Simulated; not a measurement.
H on the 1x1 (0001) surface of WC-type MoN (cut with top plane N), one in a 2x2 cell: adsorption energies (eV for each) against ½ H2(g) (plane waves, PAW). Structures relaxed with PBE; the other functionals are single points on them, with slab and gas at the same level. No dispersion, zero-point or thermal terms. Rows are starts at which the adsorbate stayed.

Host crystal: WC-type MoN, a metal or without a clear band gap (PBE).

Slab: 29 atoms, 8.0 Å thick at the start under the adsorbate (thin: gaps and levels are the slab's own); k 6x6x1, smearing 0.1 eV, dipole-corrected; 12 atoms held, the rest relaxed; each run with such symmetry as its start has; no spin, no spin-orbit, no U, no dispersion correction.

```tsv
site	PBE	RPBE
top N	-1.63	[?]
over Mo at depth 1.1 Å	0.91	[?]
hollow N-N-N	1.01	[?]
bridge N-N (span 2.9 Å)	0.16	[?]
```

### Question
Some entries are withheld; supply them.

### Answer

- top N, RPBE: -1.48
- over Mo at depth 1.1 Å, RPBE: 1.09
- hollow N-N-N, RPBE: 1.21
- bridge N-N (span 2.9 Å), RPBE: 0.34

RPBE moves the energies by 0.18 eV on average against PBE and puts 'top N' lowest, as PBE does.

The program is a first-principles code.
